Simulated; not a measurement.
# Computed paths: Ge-vacancy pair in fcc Al, neutral cell

System: Ge-vacancy pair (Ge on one host Al site, one Al site vacant) in fcc Al (neutral cell). Calculation: PBE, PAW (plane waves to 420 eV).

32-site cell at the relaxed PBE lattice, a 4×4×4 k-point mesh shifted by half a step, smearing 0.10 eV, spin-restricted, no finite-size correction. Static, classical nuclei. Forms of the defect that were not tried may lie lower. The order of the sites in energy changes with the mesh.

Barriers: single points on a 6×6×6 k-point mesh shifted by half a step at the bands' geometries.

```
Route                                                                                                             Start site over the lowest site run (eV)  Hop (Å)  Forward barrier (eV)  Backward barrier (eV)                                                           Neighbours at the start                                            Neighbours at the saddle  Saddle order  Forward, on the band's own sampling (eV)
----------------------------------------------------------------------------------------------------------------  ----------------------------------------  -------  --------------------  ---------------------  --------------------------------------------------------------------------------  ------------------------------------------------------------------  ------------  ----------------------------------------
the Ge atom itself jumps into the vacancy (Ge-vacancy distance between ideal sites 2.86 Å throughout)                                                 0.00     2.62                  0.36                   0.36                            4 Al at 2.81, 2 Al at 2.88, 4 Al at 2.93, Al at 2.98 Å                          4 Al at 2.61, 2 Al at 3.14, 2 Al at 3.16 Å   first order                                      0.37
one Al atom jumps into the vacancy from a nearby Al site (Ge-vacancy distance between ideal sites 2.86 → 4.95 Å)                                      0.00     2.76                  0.60                   0.47      Al at 2.81, 3 Al at 2.82, Al at 2.85, Al at 2.86, 4 Al at 2.88, Al at 2.89 Å                4 Al at 2.63, 2 Al at 3.09, Al at 3.13, Al at 3.15 Å   first order                                      0.59
one Al atom jumps into the vacancy from a nearby Al site (Ge-vacancy distance between ideal sites 2.86 → 5.72 Å)                                      0.00     2.75                  0.62                   0.48                            4 Al at 2.82, 2 Al at 2.84, 4 Al at 2.88, Al at 2.89 Å                          4 Al at 2.62, 2 Al at 3.09, 2 Al at 3.13 Å   first order                                      0.61
one Al atom jumps into the vacancy from a nearby Al site (Ge-vacancy distance between ideal sites 2.86 → 4.04 Å)                                      0.00     2.79                  0.64                   0.51  2 Al at 2.82, 2 Al at 2.83, Al at 2.85, Al at 2.86, 2 Al at 2.87, 3 Al at 2.88 Å  2 Al at 2.62, 2 Al at 2.64, 2 Al at 3.08, Al at 3.17; Ge at 3.10 Å   first order                                      0.65
```

Paths come from nudged elastic bands with a climbing image. Of the routes that converged and passed our checks, the lowest saddle point lies 0.36 eV above the lowest of the sites run (the Ge atom itself jumps into the vacancy (Ge-vacancy distance between ideal sites 2.86 Å throughout)); other sites, such as split forms, and other routes may lie lower. 

The whole set of runs took around 11 core-hours (rough).
